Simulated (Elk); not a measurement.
How far to go with shifted k-point meshes: Ru (P-3m1, 2 atoms in the cell)

```yaml
crystal:
  lattice:
    - [1.35093, -2.33989, 0.00000]
    - [1.35093, 2.33989, 0.00000]
    - [0.00000, 0.00000, 4.26716]
  atoms:
    - { symbol: Ru, position: [0.33333, 0.66667, 0.26172] }
    - { symbol: Ru, position: [0.66667, 0.33333, 0.75000] }
```

Level of theory: PBE, all-electron FP-LAPW, Elk's shipped species files, LAPW+lo basis (Elk 10.2.4).

Base settings: xctype = 20; rgkmax = 8; swidth = 0.00367493 Ha; ngridk = 8 8 5; gmaxvr = 14 1/bohr; nxoapwlo = 1; maxscl = 100.

In this ladder: vkloff = 0.5 0.5 0.5.

Only quantities that move along the ladder and can be compared are tabulated.

The starting cell has typed, rounded lattice constants, without a prior relaxation at this level. Its lattice was rescaled by up to half a per cent. One atom was moved a little off its site on purpose. Spin polarisation is off. Values depend on the basis (sphere radii, cutoffs, local orbitals), which need not be converged.

Steps (ngridk): 2 2 2; 3 3 2; 4 4 2; 6 6 4; 8 8 5; 10 10 6; 12 12 7; 15 15 8; 18 18 10; 20 20 11.

Task: What is the coarsest ngridk that holds the free energy within 1 meV/atom of the last step, with all finer ones?

Result: 18 18 10; the step before is off by 1.2 meV/atom.

```tsv
ngridk	free energy less the last step's (meV/atom)
2 2 2	69.40
3 3 2	-43.25
4 4 2	142.15
6 6 4	-14.66
8 8 5	10.86
10 10 6	-3.53
12 12 7	1.09
15 15 8	1.23
18 18 10	-0.18
20 20 11	0.00
```
